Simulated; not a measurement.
Consider this model of liquid or glassy (it is in mid-quench) Ge$_{12}$Ti$_{10}$O$_{44}$. The frame is taken from the quench, at a set temperature of 1885 K (mean kinetic temperature of the ramp that ends there 2150 K), run with the CHGNet potential and a short-range wall. O atoms were pushed apart under 1.9 Å during the dynamics, to hinder bonds among them. The volume is set by the preparation, not predicted. It is a model cell: composition and starting density were chosen by hand, and all elements were melted together. The stretch lasted under a few ps.

```
Ti5Ge6O22
1.0
    9.62876     0.00000     0.00000
    0.00000     9.62876     0.00000
    0.00000     0.00000     9.62876
Ge Ti O
12 10 44
Cartesian
  1.71102   8.19194   8.52887
  6.49491   1.94127   7.16593
  1.31365   4.30569   7.44899
  2.45900   7.66138   5.72027
  9.46543   5.66841   5.07741
  5.14541   4.52981   3.03727
  6.37032   3.15173   0.46114
  8.60837   4.83031   2.12465
  0.34696   0.88670   2.70693
  8.16143   8.61971   3.94167
  2.56063   3.44070   4.94405
  7.56375   9.34742   8.61756
  5.98616   9.61310   1.54276
  5.71723   6.68455   1.36158
  3.96669   0.91295   8.60070
  9.34002   7.31466   1.35408
  6.43360   1.92061   3.78035
  1.42256   2.49420   0.18200
  4.47148   5.26060   7.51923
  2.66277   5.48797   0.65462
  6.07157   8.08496   6.25273
  3.35928   0.45075   4.16546
  8.85376   0.73835   4.05524
  3.41041   1.72001   5.30424
  6.56991   8.55826   4.64150
  8.45010   4.81559   3.89504
  6.12440   3.55441   4.37805
  0.92498   3.35513   5.53300
  0.02164   1.73173   0.99417
  3.77539   6.17368   1.79222
  3.37280   4.39970   3.66688
  5.45756   4.47145   1.27299
  2.30048   1.90349   8.34697
  5.92862   6.37683   6.62499
  8.92082   7.24679   4.79093
  0.32439   8.71222   2.30552
  6.05818   6.02337   3.30125
  7.84625   6.25767   1.19209
  2.78046   9.30560   9.54201
  9.01963   8.66348   0.07192
  6.08251   8.84786   9.29048
  4.80534   8.29357   1.84152
  7.20989   1.64321   9.05132
  5.43106   0.63605   7.20372
  5.13196   6.43948   9.12329
  4.11096   8.52550   5.79629
  0.08332   5.26455   6.84982
  5.75132   3.34911   8.52264
  8.20223   3.69303   0.92343
  2.81018   4.82904   8.55188
  1.10376   8.53554   6.73331
  3.52623   4.24745   6.20760
  1.29283   6.79514   0.01856
  4.46344   1.59219   0.46422
  1.63959   6.29135   5.07787
  4.90648   0.88095   3.29774
  1.97219   8.91102   4.47433
  7.22057   1.73844   5.54665
  2.00234   1.42339   3.26340
  2.78789   3.72192   1.10559
  0.37302   3.04377   8.36259
  6.39943   2.14413   1.90676
  0.66769   5.49354   2.25050
  3.10891   6.90511   7.31930
  7.41736   9.04484   2.53640
  7.60054   8.44611   7.08044
```

These are PBE, scalar-relativistic without spin-orbit coupling (plane waves to 420 eV, PAW) values and carry that method's errors. Sampling: the zone centre alone; Fermi-Dirac width 0.1 eV; no spin polarisation.

Problem. What static pressure (without the ions' kinetic part) does the frame have on this sampling and cutoff?

Solution. 0.40 GPa

Problem. Give the forces on the atoms.

Solution. 
| atom | Fx | Fy | Fz |
|---|---|---|---|
| Ge1 | 0.84 | -0.27 | -2.10 |
| Ge2 | 1.37 | 2.29 | 1.09 |
| Ge3 | 1.24 | -2.93 | -0.41 |
| Ge4 | -0.16 | 1.84 | 0.84 |
| Ge5 | 3.96 | -0.44 | 0.52 |
| Ge6 | -2.04 | 0.78 | 3.11 |
| Ge7 | 2.54 | -0.25 | 1.74 |
| Ge8 | 1.49 | 0.63 | 0.84 |
| Ge9 | 2.71 | -0.11 | -1.36 |
| Ge10 | 2.82 | -1.07 | 4.75 |
| Ge11 | 2.23 | -1.56 | -0.71 |
| Ge12 | 3.10 | -0.68 | 0.87 |
| Ti13 | -3.08 | 0.43 | -0.34 |
| Ti14 | -2.81 | -0.75 | -1.52 |
| Ti15 | -2.75 | -0.19 | 1.18 |
| Ti16 | 3.45 | 1.10 | -2.34 |
| Ti17 | -0.43 | -0.62 | 1.23 |
| Ti18 | 2.02 | 1.66 | -0.95 |
| Ti19 | -0.02 | 3.56 | -0.17 |
| Ti20 | -0.52 | -0.96 | 2.93 |
| Ti21 | -4.73 | -0.08 | -0.07 |
| Ti22 | -2.13 | -2.15 | 0.92 |
| O23 | -0.71 | 0.07 | 0.23 |
| O24 | -0.40 | 3.05 | 1.56 |
| O25 | -0.03 | 0.33 | -0.19 |
| O26 | -0.40 | -1.26 | 0.64 |
| O27 | -1.63 | -0.08 | -2.11 |
| O28 | 1.03 | 0.64 | 0.29 |
| O29 | 0.50 | -2.34 | 3.43 |
| O30 | 0.91 | 0.13 | 0.07 |
| O31 | 1.09 | -0.62 | -0.89 |
| O32 | 0.41 | -0.13 | -0.07 |
| O33 | 3.38 | -1.51 | -0.08 |
| O34 | -1.45 | -2.21 | 0.10 |
| O35 | -1.58 | 3.15 | -1.00 |
| O36 | 0.08 | -0.24 | 1.47 |
| O37 | -0.83 | 0.12 | -2.01 |
| O38 | -1.32 | 0.97 | 0.69 |
| O39 | -0.47 | -1.30 | -1.79 |
| O40 | -1.58 | 0.27 | -2.30 |
| O41 | -0.96 | -0.12 | 3.09 |
| O42 | 2.11 | 1.05 | -0.11 |
| O43 | 1.92 | -2.59 | -2.84 |
| O44 | -1.96 | -0.98 | 0.58 |
| O45 | -0.03 | -1.76 | 1.42 |
| O46 | 0.78 | 0.50 | -1.06 |
| O47 | -3.32 | 2.61 | -0.37 |
| O48 | -1.61 | 1.57 | -5.07 |
| O49 | -1.47 | -0.44 | -0.70 |
| O50 | -0.92 | -0.99 | -2.22 |
| O51 | 0.97 | -0.26 | 3.74 |
| O52 | 1.01 | 0.87 | 2.35 |
| O53 | -1.07 | 1.02 | 0.28 |
| O54 | 0.91 | -0.90 | -0.39 |
| O55 | -0.95 | -2.93 | -1.32 |
| O56 | 3.09 | 0.18 | -0.79 |
| O57 | 0.64 | -0.76 | -0.44 |
| O58 | -0.07 | 0.30 | 1.92 |
| O59 | -2.10 | 0.73 | -2.00 |
| O60 | -2.94 | -0.74 | -0.74 |
| O61 | -0.03 | 2.52 | 0.84 |
| O62 | 1.18 | -1.44 | 1.09 |
| O63 | -1.15 | 1.03 | -2.00 |
| O64 | -0.07 | -0.39 | 0.78 |
| O65 | -2.34 | 0.68 | -6.37 |
| O66 | 2.28 | 1.96 | 2.27 |
(forces in eV/Å)
